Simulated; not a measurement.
System: CsCl-type ScAg. Method: r²SCAN (plane waves, PAW).

Settings: plane-wave cutoff 500 eV, 16×16×16 k mesh, Fermi–Dirac smearing 0.1 eV, no spin polarisation, scalar-relativistic PAW data made under PBE.

Computed at the level's own relaxed cell.

Problem. Estimate the volume per atom and equilibrium lattice constant a that the calculation returns.

Solution. 
volume per atom: 19.94 Å³/atom
equilibrium lattice constant a: 3.416 Å

The run finds no gap.

Computed values are for the static lattice.

Computing time: roughly 90 core-seconds.
